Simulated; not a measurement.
Unnamed-code run on MnRh (P4mm, 2 atoms in the cell): self-consistent single point.

Computed with PBEsol, default PAW files made with PBE (plane waves; the unnamed code).

```
MnRh
1.0
    3.03657     0.00000     0.00000
    0.00000     3.03657     0.00000
    0.00000     0.00000     3.03657
Mn Rh
1 1
Direct
  0.00000   0.00000   0.01647
  0.50000   0.50000   0.50000
```
Moments meant for the start (each program seeds them in its own way; μB, in the order of the atoms Mn Rh): 4.0 1.0.

Reference input (self-consistent single point, DFT, PBEsol, plane waves, default PAW files made with PBE): basis.ecutwfc = 30.9 Ry; kpoints.mp_grid.grid = 9 9 9; hamiltonian.xc = pbesol; hamiltonian.pseudopotentials = {kind: paw} (the program's default PAW files); magnetization.spin_polarized = true; scf.occupations.method = gaussian; scf.occupations.width = 0.0073 Ry. This run's input differs from it in these lines:

Unnamed-code input:
```diff
@@ -9,3 +9,3 @@
 basis:
-  ecutwfc: 30.9 Ry
+  ecutwfc: 12.5 Ry
 kpoints:
```

Output, abridged:

```
SCF iter   1: F=—  HF=-10176.396030 eV  |F-HF|=—  |Δ(HF+E_count)|=         —  Δρ=2.99e-1 (↑2.99e-1 ↓1.76e-1)  dr2=4.15e1  dr2_m=2.80e0  M=3.298 μB ∫|m|=3.316 μB  β_m=0.30  ethr=3.10e-3  ⟨swp⟩=3.9  Hψ=11964  notcnv=0
Mixer restart at iter 1: flushing history
all-band conjugate gradients solve this SCF's bands
preconditioner: auto → none
   [... lines left out ...]
SCF iter  12: F=—  HF=-10152.369942 eV  |F-HF|=—  |Δ(HF+E_count)|=   3.42e-9  Δρ=3.68e-6 (↑3.68e-6 ↓2.94e-6)  dr2=1.37e-8  dr2_m=3.32e-10  M=4.422 μB ∫|m|=4.447 μB  β_m=0.84  ethr=1.47e-10  ⟨swp⟩=2.2  Hψ=4677  notcnv=0  defer=217
SCF iter  13: F=-10152.369942 eV  HF=-10152.369942 eV  |F-HF|=2.61e-9  |Δ(HF+E_count)|=   8.01e-9  Δρ=1.81e-6 (↑1.46e-6 ↓1.81e-6)  dr2=3.10e-9  dr2_m=4.96e-11  M=4.422 μB ∫|m|=4.447 μB  ethr=4.29e-11  ⟨swp⟩=4.0  Hψ=11224  notcnv=0
SCF 1 converged in 13 iterations: F = -10152.369942 eV  dr2 = 3.10e-9
Magnetization: 4.4218 μB (18.2109 up, 13.7891 down)
Absolute magnetization: 4.4467 μB (∫|ρ↑−ρ↓|, with the PAW one-centre terms)
Spin contamination: 0.1096 ħ² per cell (⟨S²⟩ above its minimum at these occupations)
Per-site moments (μB) at R_I (Å): [(3.8856318415968474, 1.072995517137107), (0.4121039363883033, 1.072995517137107)]
Free energy (F): -10152.369942 eV
Internal energy: -10152.359640 eV  (E = F + TS)
E sigma→0 (E₀):  -10152.364791 eV
Entropy (-TS):   -0.010302 eV (-5.151 meV/atom)
Fermi energy:    18.224659 eV
--- Forces (eV/Å), atoms counted from 1 ---
  atom   1  Mn     0.00000000     0.00000000     0.69215298
  atom   2  Rh     0.00000000     0.00000000    -0.69215045
--- Stress (GPa, compression-positive) ---
      -51.459464       0.000000       0.000000
        0.000000     -51.459464       0.000000
        0.000000       0.000000     -51.413892
  P = ⅓ Tr σ = -51.4443 GPa (-514.443 kbar)
  The stress holds the Pulay correction. Without it, at fixed plane waves, as pw.x and ABINIT print it: P = -1207.2729 GPa
```

The run converged in 13 iterations. Against the reference run the free energy rises by 27.6 eV/atom, the pressure goes from -8.87 to -51.44 GPa, the largest force goes from 0.283 to 0.692 eV/Å in size and reverses its direction (the reference run pulls the displaced Mn back towards its site, this one pushes it further away), and the size of the net moment goes from 2.04 to 2.21 μB/atom.

The starting cell comes from a database of computed structures (which also holds hypothetical and non-ambient phases and stackings), without a prior relaxation at this level. Its lattice was rescaled by up to half a per cent. One atom was moved a little off its site on purpose. The magnetic order is ferromagnetic, as reached from the typed start; with one Mn in the cell, antiferromagnetic order between Mn atoms could not form and was not tried. The unnamed code's pressure includes its estimate of the finite-basis (Pulay) stress. Without the estimate this run gives -1207.27 GPa. The cutoff lies below the one recommended for these files.
